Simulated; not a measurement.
For L1₂ (Cu3Au-type) Pt3Co, PBEsol (plane waves, PAW) gives:

- lattice constant a = 3.830 Å
- bulk modulus = 265 GPa
- magnetic moment on the Co site (not the cell's total) = 1.92 μB

**Question.** What does LC-ωPBE (PAW) give for the same quantities?

**Answer.** 
- lattice constant a: 3.856 Å (increases by 0.7 %)
- bulk modulus: 269 GPa (increases by 1.5 %)
- magnetic moment on the Co site: 2.42 μB (grows by 0.50 μB)

Changes are worked out from the printed values.

Unless a cell is named, each level is at its own relaxed cell (PBEsol 14.05, LC-ωPBE 14.34 Å³/atom).

Levels without +SOC leave out spin–orbit coupling, which shifts energies and cells of such heavy elements.

Spin-polarised runs: PBEsol (parallel moments), LC-ωPBE (parallel moments).

The program's density-functional and Hartree–Fock values are scalar-relativistic unless marked +SOC, with PAW data made under PBE.
